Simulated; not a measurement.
## Response to strain in Pt

Consider Pt in the fcc (Cu type) structure (space group Fm-3m, No. 225; a = 3.972 Å; relaxed with 0.1 eV smearing). Axes: x, y, z lie along the cube axes.

Strains are applied to the cell and any free atomic positions relax; under biaxial strain the out-of-plane vector relaxes too.

Level of theory: PBE (plane waves to 420 eV, PAW, scalar-relativistic without spin-orbit coupling), earlier PAW set.

Notes on the quantities. energy relative to the base: free energy F; pressure: mean of the normal stresses, compression positive.

| change | energy relative to the base | pressure | shortest interatomic distance |
|---|---|---|---|
| base | 0 meV/atom | 0.0 GPa | 2.809 Å |
| biaxial strain −4.01 %, plane normal [001], relaxed out of plane | +44 meV/atom | 8.3 GPa | 2.696 Å |
| biaxial strain +2.39 %, plane normal [110], relaxed out of plane | +18 meV/atom | -5.2 GPa | 2.746 Å |
| biaxial strain −2.24 %, plane normal [111], relaxed out of plane | +17 meV/atom | 5.5 GPa | 2.746 Å |
| biaxial strain +4.86 %, plane normal [111], relaxed out of plane | +59 meV/atom | -7.5 GPa | 2.764 Å |
| isotropic strain −5.98 % | +0.510 eV/atom | 75.0 GPa | 2.641 Å |
| isotropic strain −0.53 % | +3.1 meV/atom | 4.1 GPa | 2.794 Å |
| uniaxial strain ε_xx = +1.04 % | +1.6 meV/atom | -2.5 GPa | 2.809 Å |
| uniaxial strain ε_yy = +5.45 % | +40 meV/atom | -11.0 GPa | 2.809 Å |
| uniaxial strain ε_zz = +4.75 % | +31 meV/atom | -9.9 GPa | 2.809 Å |

A biaxial case was relaxed in a doubled cell and then solved in the primitive one. No phonon test of stability was made. All final runs are without spin polarisation. Pt lies near a magnetic instability that expansion can trigger; it was not tested.

The program is a first-principles code.
